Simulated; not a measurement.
Defect: Re vacancy in hcp Re, neutral cell. The step: one Re atom jumps into the vacancy from a nearby Re site; the atom moves 2.67 Å along (0.64, 0.32, 0.48) of the unit cell; the moving atom starts with neighbours 2 Re at 2.72, 2 Re at 2.73, Re at 2.77, 4 Re at 2.78, 2 Re at 2.80 Å and ends with 2 Re at 2.72, 2 Re at 2.73, Re at 2.77, 4 Re at 2.78, 2 Re at 2.80 Å. DFT values are from the program (plane-wave PAW, 420 eV unless said) in a cell of 36 host sites, spin-restricted, static, with no finite-size correction. Forms of the defect that were not tried may lie lower. For the PBE band: the saddle point's order was not checked, and it lies on a symmetry element of the cell, where a band can be held.

```json
[
 {"Level": "CHGNet universal potential (has no charge state), its own band", "Forward barrier (eV)": "0.79", "Cost of the band or of the saddle's single point": "-"},
 {"Level": "PBE, a 2×2×2 k-point mesh shifted by half a step along c, band relaxed", "Forward barrier (eV)": "1.10", "Cost of the band or of the saddle's single point": "around 30 core-minutes (rough)"},
 {"Level": "PBE, a 4×4×3 k-point mesh shifted by half a step along c, same geometries", "Forward barrier (eV)": "1.34", "Cost of the band or of the saddle's single point": "very roughly 4 core-minutes"},
 {"Level": "r2SCAN at 500 eV, a 2×2×2 k-point mesh shifted by half a step along c, same geometries", "Forward barrier (eV)": "?", "Cost of the band or of the saddle's single point": "around 2.3 core-minutes (rough)"}
]
```

Question: Fill in the missing entries.

Answer: 
- r2SCAN at 500 eV, a 2×2×2 k-point mesh shifted by half a step along c, same geometries, Forward barrier (eV): 0.99. The 2×2×2 mesh is too coarse for a converged barrier: under PBE the denser mesh raises it from 1.10 to 1.34 eV, a larger change than that from PBE to r2SCAN on the coarse mesh.

The program is a quantum-chemistry and plane-wave code.
